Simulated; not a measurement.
```
CELL_PARAMETERS angstrom
     -0.01976     6.32903     6.33286
      6.35824    -0.01974     6.33286
      6.33848     6.30929     0.00000
ATOMIC_POSITIONS crystal
  Ge 0.00585 0.00252 0.00629
  Sn 0.00491 0.00273 0.48566
  Ge 0.99101 0.49101 0.00899
  Ge 0.00022 0.50022 0.49978
  Sn 0.49011 0.99011 0.00989
  Sn 0.49909 0.99909 0.50091
  Sn 0.50273 0.50491 0.00670
  Ge 0.50252 0.50585 0.48533
  Ge 0.11622 0.13560 0.11583
  Sn 0.11462 0.13406 0.63405
  Sn 0.11304 0.62797 0.12898
  Sn 0.12797 0.61304 0.63001
  Sn 0.64044 0.12159 0.11732
  Sn 0.62159 0.14044 0.62065
  Ge 0.63560 0.61622 0.13235
  Sn 0.63406 0.61462 0.61726
```

The mixing enthalpy is taken against the end members in the diamond type, relaxed in the same cell and mesh.

Level of theory: PBE (plane waves to 420 eV, PAW). Scalar-relativistic, without spin–orbit coupling. Its k-point mesh 4×4×4, Fermi–Dirac width 0.01 eV.

**Question.** Give the composition and order of this alloy cell, and its volume, bond lengths, mixing enthalpy and gap.

**Answer.** A 16-atom cell of (Ge,Sn) started in the diamond structure, site fractions Ge 0.375, Sn 0.625, short-range order -0.07 in the first shell of the mixed sites (0 is random, a negative value favours unlike neighbours), space group C2 at the end.
* **volume per atom**: 31.86 Å³
* **Ge–Sn bonds**: 2.722 Å on average, from 2.682 to 2.770 (16)
* **Sn–Sn bonds**: 2.834 Å on average, from 2.805 to 2.860 (12)
* **Ge–Ge bonds**: 2.596 Å on average, from 2.582 to 2.609 (4)
* **mixing enthalpy per site of the mixed sublattice**: 54 meV
* **departure of the mean lattice parameter from Vegard's line**: +0.4 %
* **PBE gap over the mesh and listed points off it**: closed or nearly so
